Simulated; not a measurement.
The reference is CdSe in the wurtzite structure (space group P6_3mc, No. 186; a = 4.383 Å, c = 7.155 Å).

Level of theory: PBE, scalar-relativistic without spin-orbit coupling, earlier PAW set.

Base values:

- Shortest interatomic distance: 5.068 bohr
- Electron mass: 0.057 mₑ (at Γ)
- Gap character: direct at Γ

Now apply this change: full substitution Se → Te; the structure is relaxed again.

Tabulated Pauling electronegativity and covalent radius: Se 2.55, 1.20 Å; Te 2.10, 1.38 Å.

Question: What does the calculation give for the shortest interatomic distance after the change?

Answer: The shortest interatomic distance goes up by 0.346 bohr, from 5.068 bohr to 5.414 bohr.

Question: What does the calculation give for the electron mass after the change?

Answer: The electron mass goes from 0.057 mₑ (at Γ) to 0.054 mₑ along c, 0.058 mₑ across (at Γ).

Question: What happens to the gap character?

Answer: The gap character remains direct at Γ.

Spin-orbit coupling, missing from the scalar runs, can matter with Te. Masses are band curvatures over ±0.01 Å⁻¹ around the edge. Stability against distortions was not tested. For CdTe in this form, whether it has been made was not checked. This is not the structure that CdTe has at room temperature and ambient pressure.
